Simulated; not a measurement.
```yaml
crystal:
  lattice:
    - [5.90695, 0.00036, -0.01389]
    - [0.00036, 5.90535, 0.01452]
    - [-0.02624, 0.02741, 11.20402]
  atoms:
    - { symbol: Ag, position: [0.01450, 0.01348, 0.01128] }
    - { symbol: Ag, position: [0.48713, 0.50523, 0.48812] }
    - { symbol: Ag, position: [0.00322, 0.49221, 0.25029] }
    - { symbol: Ag, position: [0.47054, 0.00467, 0.75044] }
    - { symbol: Zn, position: [0.50177, 0.99328, 0.24994] }
    - { symbol: Zn, position: [0.01580, 0.50439, 0.74989] }
    - { symbol: Sn, position: [0.99953, 0.99223, 0.49538] }
    - { symbol: Sn, position: [0.50207, 0.49909, 0.00476] }
    - { symbol: S, position: [0.27481, 0.74918, 0.13231] }
    - { symbol: Se, position: [0.76614, 0.25843, 0.62769] }
    - { symbol: S, position: [0.25589, 0.21529, 0.36828] }
    - { symbol: Se, position: [0.76028, 0.74346, 0.87241] }
    - { symbol: S, position: [0.23126, 0.74211, 0.62332] }
    - { symbol: S, position: [0.72395, 0.24174, 0.13244] }
    - { symbol: S, position: [0.24451, 0.27867, 0.87651] }
    - { symbol: S, position: [0.74861, 0.76656, 0.36694] }
```

Level of theory: PBE (plane waves to 420 eV, PAW). Scalar-relativistic, without spin–orbit coupling. Its k-point mesh 4×4×2, Fermi–Dirac width 0.01 eV.

Problem. Give the composition and order of this alloy cell, and its volume, bond lengths and gap.

Solution. A 16-atom cell of Ag2ZnSn(S,Se)4 started in the kesterite structure, site fractions S 0.750, Se 0.250, short-range order -0.11 among the nearest mixed sites of the first mixed sublattice (0 is random, a negative value favours unlike neighbours), space group P1 at the end.
- volume per atom = 24.43 Å³
- Ag–S bonds (within 1.22 times the sum of covalent radii) = 2.566 Å on average, from 2.536 to 2.579 (12)
- S–Zn bonds (within 1.22 times the sum of covalent radii) = 2.367 Å on average, from 2.362 to 2.371 (6)
- S–Sn bonds (within 1.22 times the sum of covalent radii) = 2.461 Å on average, from 2.457 to 2.464 (6)
- Ag–Se bonds (within 1.22 times the sum of covalent radii) = 2.682 Å on average, from 2.671 to 2.690 (4)
- PBE gap over the mesh and listed points off it = 0.31 eV
